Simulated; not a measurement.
Effect of Ge interstitial (started 2.32 Å from the nearest host atom), symmetric start on Ge

The reference is a 16-atom supercell of Ge in the diamond structure (space group Fd-3m, No. 227; a = 5.6744 Å) at its relaxed geometry.

The change: a neutral Ge interstitial (started 2.32 Å from the nearest host atom), symmetric start, atoms relaxed at fixed cell.

Method: r2SCAN (plane waves to 500 eV, PAW, scalar-relativistic without spin-orbit coupling). k-mesh 4×4×4 (Γ-centred); smearing 0.01 eV (Fermi–Dirac).

The pressure goes from zero to 5.3 GPa and the largest displacement of a host atom from its site in the perfect cell comes out as 0.60 Å. The final site of the added atom comes out as 7 Ge at 2.57–2.59 Å.

The cell is small, so the values are those of an ordered compound at a high defect concentration; dilute-limit values will differ. The mesh was chosen for an insulator and is coarse for the gapless case. The defect started on the symmetric site and kept its symmetry, so it may sit on a saddle. Seeded moments were not kept for Ge interstitial (started 2.32 Å from the nearest host atom). The defect cell is spin-polarised and ends with 0.0 μB.

The program is a quantum-chemistry and plane-wave code.
